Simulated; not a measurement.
Take Ga2Pt (space group Fm-3m, No. 225; a = 5.9209 Å) as the base. Axes: x, y, z lie along the cube axes.

All numbers come from PBEsol (PAW, no SOC).

Free-standing slabs (3 atom(s) a layer) normal to [111] with 15 Å of vacuum; in-plane cell held at bulk.

The base was cut to a slab of 5 layers and its atoms were relaxed. Results:

The shortest interatomic distance decreases by 0.055 Å to 2.509 Å; the band gap is still zero.

For comparison, the shortest interatomic distance in the other runs: 1 layer gives 2.495 Å; 6 layers gives 2.520 Å.

Whether these cells are dynamically stable was not tested. All final runs are without spin polarisation.
